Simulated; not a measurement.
# Functionals side by side, with their cost (level): BAsO₄ (I-4, 6 atoms in the cell)

```xyz
6
Lattice="-2.2781 2.2781 3.4546 2.2781 -2.2781 3.4546 2.2781 2.2781 -3.4546" Properties=species:S:1:pos:R:3 pbc="T T T"
B      2.2781     0.0000     1.7273
As     0.0000     0.0000     0.0000
O      0.7251     1.2595    -0.9156
O     -1.0186     1.5529     4.3703
O      1.5529     1.0186     2.5390
O      3.2966     0.7251     0.9156
```

Program: an electronic-structure code, default PAW files made with PBE; each row names its functional.

Base settings: basis.ecutwfc = 420 eV; kpoints.mp_grid.grid = 5 5 5; hamiltonian.xc = hse06; hamiltonian.pseudopotentials = {kind: paw} (the program's default PAW files); scf.occupations.method = fixed.

Differences are taken from HSE06, a reference of convenience: it is no measurement, and no ranking of the functionals follows.

Core times come from one kind of shared machine and are given to one figure; runs under 30 s give none.

The starting cell comes from a database of computed structures (which also holds hypothetical and non-ambient phases and stackings), without a prior relaxation at this level. Its lattice was rescaled by a random factor within 2.5 % of one. In the base run, with a pressure of about -10 GPa the cell is away from its equilibrium volume at this level. The program's pressure includes its estimate of the finite-basis (Pulay) stress.

```
level   gap on the mesh less reference (eV)  pressure less reference (GPa)  largest difference in the force on any atom (eV/Å)  core time / reference (rough)
------  -----------------------------------  -----------------------------  --------------------------------------------------  -----------------------------
PBEsol                               -2.046                           3.72                                               0.579                              –
PBE0                                  0.763                          -0.05                                               0.007                            1.0
HSE06                                 0.000                           0.00                                               0.000                              1
```

PBEsol ran in under 30 s, against roughly 100 s for HSE06.

Keys are those of the program.
